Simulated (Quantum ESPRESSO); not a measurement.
## Quantum ESPRESSO run on LiPb (Pm-3m, 2 atoms in the cell): self-consistent single point

Method of the run: LDA (PW92), PseudoDojo standard norm-conserving (LDA) pseudopotentials (plane waves; Quantum ESPRESSO).

Input as run:

```fortran
&CONTROL
    calculation = 'scf'
    prefix = 'run'
    outdir = './tmp/'
    pseudo_dir = './'
    tprnfor = .true.
    tstress = .true.
/
&SYSTEM
    ibrav = 0
    nat = 2
    ntyp = 2
    ecutwfc = 75
    occupations = 'smearing'
    smearing = 'marzari-vanderbilt'
    degauss = 0.0147
/
&ELECTRONS
    conv_thr = 1.0e-11
    mixing_beta = 0.5
/
ATOMIC_SPECIES
Pb   207.2000  Pb.upf
Li     6.9400  Li.upf
ATOMIC_POSITIONS {angstrom}
Pb    0.00000000    0.00000000    0.00000000
Li    1.77896200    1.77896200    1.77896200
K_POINTS {automatic}
8 8 8  0 0 0
CELL_PARAMETERS {bohr}
   6.72350193     0.00000000     0.00000000
   0.00000000     6.72350193     0.00000000
   0.00000000     0.00000000     6.72350193
```

Output, abridged:

```
     Message from routine setup:
     using ibrav=0 with symmetry is DISCOURAGED, use correct ibrav instead
     G-vector sticks info
     --------------------
     sticks:   dense  smooth     PW     G-vecs:    dense   smooth      PW
     Sum        1085    1085    325                26745    26745    4385

     bravais-lattice index     =            0
     lattice parameter (alat)  =       6.7235  a.u.
     unit-cell volume          =     303.9391 (a.u.)^3
     number of atoms/cell      =            2
     number of atomic types    =            2
     number of electrons       =        17.00
     number of Kohn-Sham states=           13
     kinetic-energy cutoff     =      75.0000  Ry
     charge density cutoff     =     300.0000  Ry
     scf convergence threshold =      1.0E-11
     mixing beta               =       0.5000
     number of iterations used =            8  plain     mixing
     Exchange-correlation= SLA  PW   NOGX NOGC
                           (   1   4   0   0   0   0   0)

     crystal axes: (cart. coord. in units of alat)
               a(1) = (   1.000000   0.000000   0.000000 )
               a(2) = (   0.000000   1.000000   0.000000 )
               a(3) = (   0.000000   0.000000   1.000000 )

     reciprocal axes: (cart. coord. in units 2 pi/alat)
               b(1) = (  1.000000  0.000000  0.000000 )
               b(2) = (  0.000000  1.000000  0.000000 )
               b(3) = (  0.000000  0.000000  1.000000 )

     ./Pb.upf
     Pseudo is Norm-conserving + core correction, Zval = 14.0
     Using radial grid of 1638 points,  6 beta functions with:

     ./Li.upf
     Pseudo is Norm-conserving, Zval =  3.0
     Using radial grid of 1944 points,  4 beta functions with:

     atomic species   valence    mass     pseudopotential
     Pb               14.00   207.20000     Pb( 1.00)
     Li                3.00     6.94000     Li( 1.00)

     48 Sym. Ops., with inversion, found

   Cartesian axes

     site n.     atom                  positions (alat units)
         1        Pb     tau(   1) = (   0.0000000   0.0000000   0.0000000  )
         2        Li     tau(   2) = (   0.5000000   0.5000000   0.5000000  )

     number of k points=    35  Marzari-Vanderbilt smearing, width (Ry)=  0.0147
                       cart. coord. in units 2pi/alat
        k(    1) = (   0.0000000   0.0000000   0.0000000), wk =   0.0039062
        k(    2) = (   0.0000000   0.0000000   0.1250000), wk =   0.0234375
        k(    3) = (   0.0000000   0.0000000   0.2500000), wk =   0.0234375
   [... 32 lines left out ...]

     Dense  grid:    26745 G-vectors     FFT dimensions: (  40,  40,  40)

     Initial potential from superposition of free atoms

     starting charge      16.9937, renormalised to      17.0000

     Self-consistent Calculation

     iteration #  1     ecut=    75.00 Ry     beta= 0.50
     Davidson diagonalization with overlap
     ethr =  1.00E-02,  avg # of iterations =  4.2

     Threshold (ethr) on eigenvalues was too large:
     Diagonalizing with lowered threshold

     Davidson diagonalization with overlap
     ethr =  5.01E-05,  avg # of iterations =  4.2

     total energy              =    -154.79804270 Ry
     estimated scf accuracy    <       0.00938437 Ry

     iteration #  2     ecut=    75.00 Ry     beta= 0.50
     Davidson diagonalization with overlap
     ethr =  5.52E-05,  avg # of iterations =  2.0

     total energy              =    -154.79964867 Ry
     estimated scf accuracy    <       0.00029344 Ry

     iteration #  3     ecut=    75.00 Ry     beta= 0.50
     Davidson diagonalization with overlap
     ethr =  1.73E-06,  avg # of iterations =  3.1

     total energy              =    -154.79967527 Ry
     estimated scf accuracy    <       0.00004410 Ry

   [... 4 blocks of this kind left out ...]

     iteration #  8     ecut=    75.00 Ry     beta= 0.50
     Davidson diagonalization with overlap
     ethr =  4.16E-12,  avg # of iterations =  2.0

     total energy              =    -154.79967794 Ry
     estimated scf accuracy    <          2.6E-11 Ry

     iteration #  9     ecut=    75.00 Ry     beta= 0.50
     Davidson diagonalization with overlap
     ethr =  1.55E-13,  avg # of iterations =  2.0

     End of self-consistent calculation

          k = 0.0000 0.0000 0.0000 (  3287 PWs)   bands (ev):

   -37.6668  -8.7930  -8.7930  -8.5600  -8.5600  -8.5600  -2.4434  10.2494
    10.2494  10.2494  13.3051  14.5272  14.5272

          k = 0.0000 0.0000 0.1250 (  3327 PWs)   bands (ev):

   -37.6666  -8.7910  -8.7623  -8.5709  -8.5709  -8.5591  -2.2941   8.7628
    10.4576  10.4576  13.5724  14.6665  16.0713

   [... 33 blocks of this kind left out ...]

     the Fermi energy is     7.9540 ev

!    total energy              =    -154.79967794 Ry
     estimated scf accuracy    <          9.1E-13 Ry
     smearing contrib. (-TS)   =      -0.00037628 Ry
     internal energy E=F+TS    =    -154.79930166 Ry

     The total energy is F=E-TS. E is the sum of the following terms:
     one-electron contribution =     -47.53252523 Ry
     hartree contribution      =      31.93777990 Ry
     xc contribution           =     -42.67619782 Ry
     ewald contribution        =     -96.52835852 Ry

     convergence has been achieved in   9 iterations

     Forces acting on atoms (cartesian axes, Ry/au):

     atom    1 type  1   force =     0.00000000    0.00000000    0.00000000
     atom    2 type  2   force =     0.00000000    0.00000000    0.00000000

     Total force =     0.000000     Total SCF correction =     0.000000

          total   stress  (Ry/bohr**3)                   (kbar)     P=      -27.13
  -0.00018439   0.00000000   0.00000000          -27.13        0.00        0.00
   0.00000000  -0.00018439   0.00000000            0.00      -27.13        0.00
   0.00000000   0.00000000  -0.00018439            0.00        0.00      -27.13

   JOB DONE.
```

The run converged in 9 iterations.

The starting cell comes from a database of published, mostly measured structures (it also holds non-ambient and calculated ones), without a prior relaxation at this level. Its lattice was rescaled by a random factor within 2.5 % of one.
